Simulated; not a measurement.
Input and output of a relaxation of cell and atoms for NiI₂ (R-3m, 3 atoms in the cell).

Level of theory: PBEsol, default PAW files made with PBE (plane waves).

```yaml
crystal:
  lattice:
    - [1.98679, 1.14707, 7.04102]
    - [-1.98679, 1.14707, 7.04102]
    - [0.00000, -2.29415, 7.04102]
  atoms:
    - { symbol: Ni, position: [0.00000, 0.00000, 0.00000], spin: 2.0 }
    - { symbol: I, position: [0.26046, 0.26046, 0.26046] }
    - { symbol: I, position: [0.73954, 0.73954, 0.73954] }
```
(The spins are starting values, not results.)

Reference input (self-consistent single point, DFT, PBEsol, plane waves, default PAW files made with PBE): basis.ecutwfc = 30.9 Ry; kpoints.mp_grid.grid = 9 9 9; hamiltonian.xc = pbesol; hamiltonian.pseudopotentials = {kind: paw} (the program's default PAW files); magnetization.spin_polarized = true; scf.occupations.method = methfessel_paxton; scf.occupations.width = 0.0147 Ry. This run's input differs from it in these lines:

```diff
@@ -21,2 +21,4 @@
   occupations: { method: methfessel_paxton, width: 0.0147 Ry }
+relax:
+  cell: { p_target: 5.0 GPa }
 output:
```

Output, abridged:

```
   [... SCF lines of the steps left out ...]
relax step   1: F+E_penalty+E_count = -20669.75362396 eV  Δ(F+E_penalty+E_count) = +0.000e0 eV  max|allowed force component| = 5.507e-1 eV/Å  Δτ_max = 0.0000 Å  P = -3.221 GPa  Ω = 96.279 Å³  (19 SCF iters, dr2 threshold 1.00e-7 eV, accepted)
relax step   2: F+E_penalty+E_count = -20669.81414147 eV  Δ(F+E_penalty+E_count) = -6.052e-2 eV  max|allowed force component| = 4.037e-1 eV/Å  Δτ_max = 0.0036 Å  P = +2.536 GPa  Ω = 83.183 Å³  energy of the carried Pulay correction = +2.420e-3 eV  [...]
   [... lines left out ...]
relax step   7: F+E_penalty+E_count = -20669.66751601 eV  Δ(F+E_penalty+E_count) = -2.704e-3 eV  max|allowed force component| = 6.068e-3 eV/Å  Δτ_max = 0.0043 Å  P = +5.014 GPa  Ω = 69.810 Å³  energy of the carried Pulay correction = +5.287e-3 eV  [...]
relax step   8: F+E_penalty+E_count = -20669.66321645 eV  Δ(F+E_penalty+E_count) = +4.300e-3 eV  max|allowed force component| = 6.082e-3 eV/Å  Δτ_max = 0.0000 Å  P = +4.992 GPa  Ω = 69.810 Å³  stress off target by 8.43e-3 GPa  SCF on the basis [...]
basis re-selected at this cell: Δ(F+E_penalty+E_count) = +4.300e-3 eV, ΔP = -0.022 GPa vs the last step
the relaxation is at rest under the 12 symmetry operations that the run kept from its start: a minimum is not shown …
the relaxation's final electronic state is not compared with the one that a single-point calculation of its input finds at the relaxed geometry …
   [... lines left out ...]
Absolute magnetization: 1.0755 μB (∫|ρ↑−ρ↓|, with the PAW one-centre terms)
Free energy (F): -20669.663216 eV
Fermi energy:    12.038943 eV
  cell:  # Å, volume = 69.8102 Å³
   [... lines left out ...]
    - [-1.8619431092533234, 1.0749932177461694, 5.812938162158185]
    - [4.3533241205932186e-33, -2.1499868482833535, 5.812938085820267]
  atoms:
    - { symbol: Ni, position: [2.0531124630974666e-20, 2.0531124630975485e-20, 2.0531240343415824e-20] }
    - { symbol: I, position: [0.24911832844903142, 0.24911832844903142, 0.24911832844903148] }
    - { symbol: I, position: [0.7508816715509684, 0.7508816715509684, 0.7508816715509683] }
```

The run converged.  The full log also holds: “iter 10 did not close the SCF: its close was put off for a magnetic moment that had not settled (scf_convergence_deferred on its scf_iter line)”.

Summary of the result:
```
Quantity                                                                            Value
-----------------------------------------------  ----------------------------------------
Free energy E − TS (on the zero of these files)                            -20669.6632 eV
Fermi level (on the code's own zero)                                             12.04 eV
Pressure                                                                         4.99 GPa
Largest force (vector length)                                                  0.006 eV/Å
Size of the cell's spin moment                                                    1.04 μB
Final cell                                       a = b = c = 6.1978 Å, α = β = γ = 34.97°
Final volume per atom                                                            23.27 Å³
Relaxation steps                                                                        8
```

The starting cell comes from a database of computed structures (which also holds hypothetical and non-ambient phases and stackings), without a prior relaxation at this level. Its lattice was rescaled by a random factor within 2.5 % of one. With one magnetic atom in the cell only a parallel order is possible. The moment fell from 2.01 μB in the starting cell to 1.04 μB, and the end state is a metal, unlike the insulating high-spin state (2 μB per Ni) of NiI₂ at ambient pressure. In experiment NiI₂ stays a magnetic insulator to pressures well above 5 GPa, so the collapse at this pressure is a result of this calculation and not the behaviour of the real material. The final volume belongs to this low-moment state, which was not compared with other magnetic states at the final cell. The relaxation keeps the symmetry of its start, so its end need not be a minimum. The program's pressure includes its estimate of the finite-basis (Pulay) stress.

Cost on one core of a shared machine: roughly 6 min.

Keys are those of the program.
